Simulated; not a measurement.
An input (PBE (PAW; 420 eV plane waves; spin-orbit coupling left out)):

Input:
```yaml
crystal:
  lattice:
    - [3.0917301085, 0, 0]
    - [-1.5458650543, 2.6775168156, 0]
    - [0, 0, 3.4374304772]
  atoms:
    - { symbol: Zr, position: [0, 0, 0] }
    - { symbol: B, position: [0.6666666667, 0.3333333333, 0.5] }
    - { symbol: B, position: [0.3333333333, 0.6666666667, 0.5] }
basis: { ecutwfc: 420, ecutrho_ratio: 4, xc_grid: 2, fft_grid_basis: typed }
kpoints: { mp_grid: { grid: [17, 17, 13] } }
hamiltonian:
  xc: pbe
  dispersion: none
  pseudopotentials: { kind: paw }
scf: { occupations: { method: fermi_dirac, width: 0.05 } }
relax: { f_tol: 0.01, max_steps: 60, cell: { stress_tol: 0.02, p_target: 30 } }
output: { forces: true, stress: true }
checkpoint: { write: state.ck, write_every: 1000 }
```

Task: Which symmetry and how many k-points will the program report, and about how many plane waves at Γ?

Result: Space group P6/mmm (ITA 191) with 24 operations, k-points 231 of 3757, and 563 plane waves at Γ.

Load acts through the strain it causes; cell and atoms are relaxed under it. Stability against distortions was not tested. Competing high-pressure phases were not computed. The final runs are not spin-polarised. The cell in the input is a compressed start for ZrB₂ (space group P6/mmm, No. 191), at about 22.5 GPa; the run then relaxes it to 30 GPa. The counts are those of the starting cell.
